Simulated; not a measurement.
**TiSi2: element substitutions**

The reference is TiSi2 (space group Fddd, No. 70).

```yaml
crystal:
  lattice:
    - [0.00000, 4.09011, 4.24993]
    - [2.38008, 0.00000, 4.24993]
    - [2.38008, 4.09011, 0.00000]
  atoms:
    - { symbol: Si, position: [0.66372, 0.33628, 0.66372] }
    - { symbol: Si, position: [0.33628, 0.66372, 0.33628] }
    - { symbol: Si, position: [0.58628, 0.91372, 0.58628] }
    - { symbol: Si, position: [0.91372, 0.58628, 0.91372] }
    - { symbol: Ti, position: [0.00000, 0.00000, 0.00000] }
    - { symbol: Ti, position: [0.25000, 0.25000, 0.25000] }
```

Each row replaces one element on all its sites; cell and atoms are relaxed.

The values are results of Kohn–Sham DFT with the PBEsol functional, run with PAW and 420 eV plane waves, without spin-orbit coupling, not measurements.

```csv
variant,shortest interatomic distance,density
base,2.517 Å,4.18 g/cm³
Si → As,2.728 Å,6.88 g/cm³
Si → Pb,2.919 Å,11.07 g/cm³
Si → Mn,2.305 Å,7.22 g/cm³
```

Stability against distortions was not tested. As relaxed here, TiAs2, TiPb2 and TiMn2 are hypothetical phases, not in the database extracts checked. Starting moments died away, wholly or in part, for Si → Mn; another magnetic solution may exist. All final runs are without spin polarisation. TiAs2 and TiPb2 have a high density of states at the Fermi level and may be magnetic at this level.
